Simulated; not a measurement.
How a calculation on a (001) slab of VO2 (cut from a parent of space group no. 136; 18 atoms in the cell) responds to its settings

```yaml
crystal:
  lattice:
    - [4.41255, 0.00000, 0.00000]
    - [0.00000, 4.41255, 0.00000]
    - [0.00000, 0.00000, 19.61120]
  atoms:
    - { symbol: V, position: [0.00000, 0.00000, 0.38357], spin: 2.0 }
    - { symbol: V, position: [0.50000, 0.50000, 0.30595], spin: 2.0 }
    - { symbol: V, position: [0.00000, 0.00000, 0.53881], spin: 2.0 }
    - { symbol: V, position: [0.50000, 0.50000, 0.46119], spin: 2.0 }
    - { symbol: V, position: [0.00000, 0.00000, 0.69405], spin: 2.0 }
    - { symbol: V, position: [0.50000, 0.50000, 0.61643], spin: 2.0 }
    - { symbol: O, position: [0.29964, 0.29964, 0.38357] }
    - { symbol: O, position: [0.70036, 0.70036, 0.38357] }
    - { symbol: O, position: [0.20036, 0.79964, 0.30595] }
    - { symbol: O, position: [0.79964, 0.20036, 0.30595] }
    - { symbol: O, position: [0.29964, 0.29964, 0.53881] }
    - { symbol: O, position: [0.70036, 0.70036, 0.53881] }
    - { symbol: O, position: [0.20036, 0.79964, 0.46119] }
    - { symbol: O, position: [0.79964, 0.20036, 0.46119] }
    - { symbol: O, position: [0.29964, 0.29964, 0.69405] }
    - { symbol: O, position: [0.70036, 0.70036, 0.69405] }
    - { symbol: O, position: [0.20036, 0.79964, 0.61643] }
    - { symbol: O, position: [0.79964, 0.20036, 0.61643] }
```
(The spins are starting values, not results.)

Base run A: LDA (PW92), PAW files made with PBE run with an electronic-structure code, self-consistent single point.

Its settings: basis.ecutwfc = 420 eV; kpoints.mp_grid.grid = 5 5 1; hamiltonian.xc = lda; hamiltonian.pseudopotentials = {kind: paw} (the program's default PAW files); magnetization.spin_polarized = true; scf.occupations.method = cold; scf.occupations.width = 0.272 eV; scf.mixing.algorithm and scf.mixing.beta unset (the program then chose the MSR1 mixer).

The starting cell comes from a database of computed structures (which also holds hypothetical and non-ambient phases and stackings), without a prior relaxation at this level. The slab is cut from that crystal, and its faces are unrelaxed. Its lattice was rescaled in the plane by a random factor within 2.5 % of one. The magnetic order is the one reached from the typed start; others were not searched systematically. In the base run, forces exceed 1 eV/Å.

ΔF is the free energy per atom less that of run A. 

These are the values that this program gave, and no reference: magnetic slabs can end in a higher state.

Run A gave: largest force (eV/Å) 3.883; size of the net moment (μB/atom) 0.33; iterations 21.

Runs:
- B: scf.mixing.algorithm, scf.mixing.beta = broyden, 0.02
- C: scf.mixing.algorithm, scf.mixing.beta = broyden, 0.05
- D: scf.mixing.algorithm, scf.mixing.beta = broyden, 0.1
- E: scf.mixing.algorithm, scf.mixing.beta = broyden, 0.2
- F: scf.mixing.algorithm, scf.mixing.beta = broyden, 0.3
- G: scf.mixing.algorithm, scf.mixing.beta = broyden, 0.5
- H: scf.mixing.algorithm, scf.mixing.beta = broyden, 0.7
- I: scf.mixing.algorithm, scf.mixing.beta = broyden, 0.9
- J: scf.mixing.algorithm, scf.mixing.beta = broyden, 1

Q: Which runs reach the base run's state, and which is quickest in iterations?

A: Runs B, C, D, E, F, G, H, I, J gave the same state as A (within 1 meV/atom and 0.1 μB a site). The fewest iterations to that state were 21 (A); the most were 61.

| run | ΔF (meV/atom) | largest force (eV/Å) | size of the net moment (μB/atom) | iterations |
|---|---|---|---|---|
| A | 0.00 | 3.883 | 0.33 | 21 |
| B | 0.00 | 3.883 | 0.33 | 61 |
| C | 0.00 | 3.883 | 0.33 | 48 |
| D | 0.00 | 3.883 | 0.33 | 33 |
| E | 0.00 | 3.883 | 0.33 | 28 |
| F | 0.00 | 3.883 | 0.33 | 24 |
| G | 0.00 | 3.883 | 0.33 | 29 |
| H | 0.00 | 3.883 | 0.33 | 27 |
| I | 0.00 | 3.883 | 0.33 | 29 |
| J | 0.00 | 3.883 | 0.33 | 30 |

Keys are those of the program.
